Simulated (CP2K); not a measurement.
Input and output of a self-consistent single point for Te2Ru (Pnnm, 6 atoms in the cell) (CP2K).

Method: LDA (Pade form), GPW, TZVP-MOLOPT-SR-GTH basis, GTH-PADE potentials (GTH_POTENTIALS) (CP2K 2026.2).

```xyz
6
Lattice="5.2760 0.0000 0.0000 0.0000 6.3712 0.0000 0.0000 0.0000 3.9997" Properties=species:S:1:pos:R:3 pbc="T T T"
Te     1.1597     2.3376     0.0000
Te     4.1163     4.0335     0.0000
Te     3.7977     0.8479     1.9999
Te     1.4783     5.5232     1.9999
Ru     0.0000     0.0000     0.0000
Ru     2.6380     3.1856     1.9999
```

Reference input (self-consistent single point, DFT PBEsol, GPW, TZVP-MOLOPT-SR-GTH basis, GTH-PBE potentials (GTH_POTENTIALS)): CUTOFF = 500 Ry; REL_CUTOFF = 50 Ry; SMEAR/METHOD = FERMI_DIRAC; ELECTRONIC_TEMPERATURE = 116.05 K; KPOINTS/SCHEME = MONKHORST-PACK 3 3 4; GAMMA_CENTERED = T; XC_FUNCTIONAL = PBE:PBESOL; Te/BASIS_SET = TZVP-MOLOPT-SR-GTH-q6; Te/POTENTIAL = GTH-PBE-q6; Ru/BASIS_SET = TZVP-MOLOPT-SR-GTH-q16; Ru/POTENTIAL = GTH-PBE-q16; METHOD = GPW. This run's input differs from it in these lines:

```diff
@@ -44,6 +44,3 @@
     &XC
-      &XC_FUNCTIONAL
-        &PBE
-          PARAMETRIZATION PBESOL
-        &END PBE
+      &XC_FUNCTIONAL PADE
       &END XC_FUNCTIONAL
@@ -83,3 +80,3 @@
       BASIS_SET TZVP-MOLOPT-SR-GTH-q6
-      POTENTIAL GTH-PBE-q6
+      POTENTIAL GTH-PADE-q6
     &END KIND
@@ -87,3 +84,3 @@
       BASIS_SET TZVP-MOLOPT-SR-GTH-q16
-      POTENTIAL GTH-PBE-q16
+      POTENTIAL GTH-PADE-q16
     &END KIND
```

Log, with long lists cut:

```
 SCF WAVEFUNCTION OPTIMIZATION

  Step     Update method      Time    Convergence         Total energy    Change
     1 NoMix/Diag. 0.20E+00      -     1.21345731      -223.4271327537 -2.23E+02
     2 Broy./Diag. 0.20E+00      -     0.05920656      -224.8052671225 -1.38E+00
     3 Broy./Diag. 0.20E+00      -     0.07961258      -223.5275716025  1.28E+00
     4 Broy./Diag. 0.20E+00      -     0.03875020      -222.3848603101  1.14E+00
     5 Broy./Diag. 0.20E+00      -     0.00132181      -222.4995323088 -1.15E-01
     6 Broy./Diag. 0.20E+00      -     0.00927084      -222.4754633929  2.41E-02
   [... 5 lines left out ...]
    12 Broy./Diag. 0.20E+00      -     0.00000968      -222.4803567139 -2.30E-05
    13 Broy./Diag. 0.20E+00      -     0.00000311      -222.4803211153  3.56E-05
    14 Broy./Diag. 0.20E+00      -     0.00000331      -222.4802710788  5.00E-05
    15 Broy./Diag. 0.20E+00      -     0.00000065      -222.4802608510  1.02E-05
  *** SCF run converged in    15 steps ***

  Overlap energy of the core charge distribution:               0.00000000155154
  Self energy of the core charge distribution:               -406.53596038369369
  Core Hamiltonian energy:                                     94.16104872713923
  Hartree energy:                                             117.38740345433874
  Exchange-correlation energy:                                -27.49275265036014
  Electronic entropic energy:                                  -0.00000000000018
  Fermi energy:                                                 0.34246511685748

  Total energy:                                              -222.48026085102447
  Total energy (extrapolated to T->0):                       -222.48026085102438

                     Mulliken Population Analysis

   [... lines left out ...]

 STRESS| Analytical stress tensor [bar]
 STRESS|                        x                   y                   z
 STRESS|      x        1.63942834008E+04   2.39740857334E-02   1.77008107668E-04
 STRESS|      y        2.39740857334E-02   1.90991082794E+04  -8.66320593451E-04
 STRESS|      z        1.77008107668E-04  -8.66320593451E-04   1.18770119547E+04
 STRESS| 1/3 Trace                                             1.57901345450E+04
```

The run converged in 15 iterations. Against the reference run the pressure goes from 5.16 to 1.58 GPa, the largest force goes from 0.162 to 0.116 eV/Å and the gap on the mesh goes from 0.505 to 0.566 eV.

The starting cell comes from a database of computed structures (which also holds hypothetical and non-ambient phases and stackings), without a prior relaxation at this level. Its lattice was rescaled by a random factor within 2.5 % of one. Spin-orbit coupling is off. Values carry the incompleteness of an atom-centred basis.

Cost on one core of a shared machine: roughly 50 s.
